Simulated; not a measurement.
## A computed series for SrVO3: pressure series

The parent structure is SrVO₃ in the cubic perovskite structure (space group Pm-3m, No. 221; ferromagnetic).

```cif
data_O3SrV
_chemical_formula_sum 'Sr1 V1 O3'
_space_group_name_H-M_alt 'P 1'
_space_group_IT_number 1
_cell_length_a 3.84069
_cell_length_b 3.84069
_cell_length_c 3.84069
_cell_angle_alpha 90.000
_cell_angle_beta 90.000
_cell_angle_gamma 90.000
loop_
_space_group_symop_operation_xyz
  'x, y, z'
loop_
_atom_site_label
_atom_site_type_symbol
_atom_site_fract_x
_atom_site_fract_y
_atom_site_fract_z
_atom_site_occupancy
Sr1 Sr 0.00000 0.00000 0.00000 1
V1 V 0.50000 0.50000 0.50000 1
O1 O 0.00000 0.50000 0.50000 1
O2 O 0.50000 0.50000 0.00000 1
O3 O 0.50000 0.00000 0.50000 1
```

Cell and atoms are relaxed at each pressure.

Calculations: r2SCAN (PAW; 500 eV plane waves; no SOC).

| pressure (GPa) | volume per atom (Å³/atom) |
|---|---|
| -2 | 11.449 |
| -1 | ? |
| 0 | 11.331 |
| 0.7 | 11.291 |
| 1.5 | 11.246 |
| 3 | 11.164 |
| 5 | 11.059 |
| 7.5 | 10.934 |
| 10 | 10.816 |

**Question.** Fit the third-order Birch–Murnaghan form P(V) = (3B₀/2)[(V₀/V)^(7/3) − (V₀/V)^(5/3)]·[1 + (3/4)(B₀′ − 4)((V₀/V)^(2/3) − 1)] (squares taken in P) to the rows shown and predict the withheld row.

**Answer.** Least squares on the printed values gives V₀ = 11.331 Å³/atom, B₀ = 196 GPa, B₀′ = 3.9; this predicts 11.389 Å³/atom, and the run gives 11.389 Å³/atom, in agreement.

The ferromagnetic order is that of the calculation: real SrVO₃ is a paramagnetic metal without magnetic order. Load acts through the strain it causes; cell and atoms are relaxed under it. Stability against distortions was not tested. No other phases were tried under pressure. No Hubbard U is applied.
